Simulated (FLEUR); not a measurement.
**Several settings converged on Tl (P-3m1, 2 atoms in the cell)**

```xyz
2
Lattice="1.7248 -2.9875 0.0000 1.7248 2.9875 0.0000 0.0000 0.0000 5.5034" Properties=species:S:1:pos:R:3 pbc="T T T"
Tl     1.7248     0.9958     1.4259
Tl     1.7248    -0.9958     4.1276
```

Base method: PBE, all-electron FLAPW (FLEUR), scalar-relativistic valence.

Base settings: Kmax = 3.8 1/bohr; GmaxXC = 13.3 1/bohr; xcFunctional = pbe; jspins = 1; l_soc = F; mode = hist; fermiSmearingEnergy = 0.00367493 Htr; mesh (inpgen div1-3) = 5 5 3; inpgen gamma flag = false; Gmax = 13.3 1/bohr.

**The k-point mesh**

Moved along: kpt_gamma.

The second cell is the first with its lattice scaled by 0.98.

Only quantities that move along the ladder and can be compared are tabulated.

```csv
kpt_div,free energy less the last step's (meV/atom),energy of the compressed cell less the first (meV/atom),largest difference of a force vector from the last step's (eV/Å)
2 2 1,175.92,153.94,0.100
3 3 2,345.42,52.33,0.031
4 4 3,60.76,60.67,0.019
5 5 3,9.94,54.65,0.047
6 6 4,12.96,52.62,0.009
8 8 4,45.31,59.54,0.014
10 10 5,7.02,55.82,0.002
13 13 7,0.00,53.80,0.000
```

Coarsest kpt_div that holds the free energy within 5 meV/atom: not settled: the last two steps still differ by 7.0 meV/atom, over half the tolerance, so the ladder does not show it.

Coarsest kpt_div that holds the energy of the compressed cell less the first within 1 meV/atom: not settled: the last two steps still differ by 2.0 meV/atom, over half the tolerance, so the ladder does not show it.

Coarsest kpt_div that holds the forces within 0.005 eV/Å of the last step, with all finer ones: 10 10 5; the step before is off by 0.014 eV/Å.

**The k-point mesh at a smearing width of 0.05 eV**

In this ladder: fermiSmearingEnergy = 0.00183747 Htr. Moved along: kpt_gamma.

The second cell is the first with its lattice scaled by 0.98.

Only quantities that move along the ladder and can be compared are tabulated.

```csv
kpt_div,free energy less the last step's (meV/atom),energy of the compressed cell less the first (meV/atom),largest difference of a force vector from the last step's (eV/Å)
4 4 2,51.44,75.58,0.021
5 5 3,10.29,54.45,0.056
6 6 3,16.83,52.49,0.033
8 8 5,14.53,56.46,0.010
12 12 7,1.58,53.35,0.008
15 15 8,0.00,53.60,0.000
```

Coarsest kpt_div that holds the forces within 0.005 eV/Å: not settled: the last two steps still differ by 0.008 eV/Å, over half the tolerance, so the ladder does not show it.

Coarsest kpt_div that holds the energy of the compressed cell less the first within 1 meV/atom of the last step, with all finer ones: 12 12 7; the step before is off by 2.9 meV/atom.

Coarsest kpt_div that holds the free energy within 5 meV/atom of the last step, with all finer ones: 12 12 7; the step before is off by 15 meV/atom.

**The width of Gaussian smearing**

In this ladder: mode = gauss; kpt_div = 8 8 5; kpt_gamma = true.

Narrow widths need finer meshes than wide ones, so the last steps can hold mesh noise.

Only quantities that move along the ladder and can be compared are tabulated; pressure and forces are left out, as mesh noise rules them at narrow widths.

```csv
fermiSmearingEnergy,total energy (no entropy term) less the last step's (meV/atom)
0.0367493 Htr,115.37
0.0183747 Htr,32.16
0.0110248 Htr,10.80
0.00367493 Htr,0.00
```

Widest fermiSmearingEnergy that holds the total energy (no entropy term) within 5 meV/atom: not settled: the last two steps still differ by 11 meV/atom, over half the tolerance, so the ladder does not show it.

On the base run: the starting cell has typed, rounded lattice constants, without a prior relaxation at this level. Its lattice was rescaled by up to half a per cent. One atom was moved a little off its site on purpose. Values depend on the basis (sphere radii, cutoffs, local orbitals), which need not be converged.

Left out of this page: 2 runs of the series outside the window shown, repeating another row's setting, or not comparable.
